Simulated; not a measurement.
## ScAlMgO4 (R3m, No. 160, 7 atoms in the cell; start mp-1221961)

These are PBEsol (plane waves, PAW) values and carry that method's errors.

Numerical settings: plane-wave cutoff 520 eV, 12×12×12 k mesh, Fermi–Dirac smearing 0.01 eV, scalar-relativistic PAW data made under PBE.

Cell (relaxed at this level):

```cif
data_AlMgO4Sc
_chemical_formula_sum 'Mg1 Sc1 Al1 O4'
_space_group_name_H-M_alt 'P 1'
_space_group_IT_number 1
_cell_length_a 8.48420
_cell_length_b 8.48420
_cell_length_c 8.48420
_cell_angle_alpha 22.012
_cell_angle_beta 22.012
_cell_angle_gamma 22.012
loop_
_space_group_symop_operation_xyz
  'x, y, z'
loop_
_atom_site_label
_atom_site_type_symbol
_atom_site_fract_x
_atom_site_fract_y
_atom_site_fract_z
_atom_site_occupancy
Mg1 Mg 0.21738 0.21738 0.21738 1
Sc1 Sc 0.00467 0.00467 0.00467 1
Al1 Al 0.78663 0.78663 0.78663 1
O1 O 0.12058 0.12058 0.12058 1
O2 O 0.86189 0.86189 0.86189 1
O3 O 0.29714 0.29714 0.29714 1
O4 O 0.71200 0.71200 0.71200 1
```

```yaml
band_gap: 4.26 eV (indirect)
smallest_direct_gap_on_the_k_points_sampled: 4.30 eV
```

This cell is an ordered model, with Mg and Al in separate layers. In real ScAlMgO4 (R-3m) the two share one site at random, so its gap can differ from the one given here.
